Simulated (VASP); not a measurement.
# InP: band gap against strain

InP (zinc blende, F-43m, 25.712 Å³/atom and stress up to 0.05 GPa in the relaxed cell, cube axes along x, y and z) under an equal strain ε along x and y, with z held. r2SCAN in VASP (plane waves, PAW), 480 eV, 10×10×10 Γ-centred mesh, Gaussian smearing 0.05 eV; ions are relaxed, or left where forces stay under 0.02 eV/Å, within the symmetry of each cell. Gaps are the smallest on the run's k-mesh, which can miss an edge that lies off it, without spin-orbit coupling; in all rows the valence edge lies at Γ and the conduction edge at Γ.

Here s stands for strain and Eg for gap.

```
strain (%)  gap (eV)
----------  --------
-3.00              ?
-1.50          1.194
-1.00          1.144
-0.50          1.094
0.00           1.044
```

The 4 complete rows are fitted with a straight line, Eg against s. Means: s -0.75000, Eg 1.1190. About the means, the sum of products is -0.12500 and the sum of squares of s is 1.2500; the slope is their ratio. Least squares gives Eg = 1.0440 - 0.10000·s. Residuals (row less fit): 0.0000, 0.0000, 0.0000, 0.0000; standard error 0.0000 (degrees of freedom: 2). Over these rows the gap moves by -10.00 ± 0.01 eV per unit strain.

### Question
Estimate the missing Eg (s = -3.00); what did the run itself give?

### Answer
Eg = 1.0440 - 0.10000 × (-3.0) = 1.3440 eV. The calculation gives 1.338 eV, 0.0060 eV below the prediction (2.0 % of the range of Eg in the table with this row filled in). The row lies outside the fitted rows, so this is an extrapolation. The scatter of the fitted rows lies at the last printed digit.

A polynomial of degree 2 through the 6 other runs of the series gives 1.341 there, so a smooth curvature accounts for about half of the miss. Both band edges stay at Γ, so no other valley takes over. Spin-orbit coupling is left out, which can shift this property for InP. Rows are the converged runs of the series near zero and its far end; series whose fitted rows scatter by over a few per cent of the range, as at a crossing or softening among them, aren't shown in this form, nor equations of state whose B0' disagrees with the runs' pressures. Most that stay on the fit to the last digits aren't either.
